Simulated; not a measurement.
Start from InAgSe$_{2}$ in the chalcopyrite structure (space group I-42d, No. 122).

```yaml
crystal:
  lattice:
    - [-3.03027, 3.03027, 5.94299]
    - [3.03027, -3.03027, 5.94299]
    - [3.03027, 3.03027, -5.94299]
  atoms:
    - { symbol: Ag, position: [0.75000, 0.25000, 0.50000] }
    - { symbol: Ag, position: [0.00000, 0.00000, 0.00000] }
    - { symbol: In, position: [0.25000, 0.75000, 0.50000] }
    - { symbol: In, position: [0.50000, 0.50000, 0.00000] }
    - { symbol: Se, position: [0.12469, 0.12500, 0.49969] }
    - { symbol: Se, position: [0.62531, 0.62500, 0.50031] }
    - { symbol: Se, position: [0.37500, 0.87531, 0.00031] }
    - { symbol: Se, position: [0.87500, 0.37469, 0.99969] }
```

Cartesian axes are those of the cell as printed.

The values are results of PBEsol, PAW, 420 eV (scalar-relativistic without spin-orbit coupling), not measurements.

Modification: biaxial strain +1.21 %, plane normal [001], relaxed out of plane (Cartesian); in-plane vectors clamped, the third vector and the atoms free.

Question: What happens to the ratio −ε⊥/ε∥?

Answer: The ratio −ε⊥/ε∥ comes out as 1.52.

Question: Estimate the effect on the energy relative to the base.

Answer: The energy rises by 1.0 meV/atom.

Stability against distortions was not tested.
